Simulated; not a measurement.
## Sn on the 1x1 (111) surface of fcc Al, one in a 2x2 cell, started at the site 'hollow Al-Al-Al over Al at depth 2.3 Å'

Calculation: PBE (plane waves to 420 eV, PAW).

Slab: 17 atoms, 7.0 Å thick at the start under the adsorbate (thin: gaps and levels are the slab's own); k 6x6x1, smearing 0.1 eV, dipole-corrected; 8 atoms held, the rest relaxed; symmetry of the start imposed; spin-polarised, no spin-orbit, no U, no dispersion correction. The starting moment vanished. At the end it is bonded to 3 Al. In PBE it is, or lies within 0.03 eV of, the lowest of the starts that converged.

- adsorption energy against an atom of beta tin = 0.070 eV
- work function of the top face = 4.21 eV
- change of the work function = 0.18 eV
- change of the step from the bottom to the top vacuum level, against the clean slab = 0.12 eV
- energy released by relaxation = 0.14 eV
- height of the binding atom over the mean of the host atoms within 0.3 Å of the top one = 2.198 Å
- magnetic moment of the cell = 0.00 μB
- nearest host atoms of the binding atom = Al at 2.78 Å, Al at 2.78 Å, Al at 2.78 Å
- largest move of a host atom = 0.07 Å
- cost = around 3 core-minutes (rough)

A negative adsorption energy means that the adsorbate is more stable on the surface than in its reference.
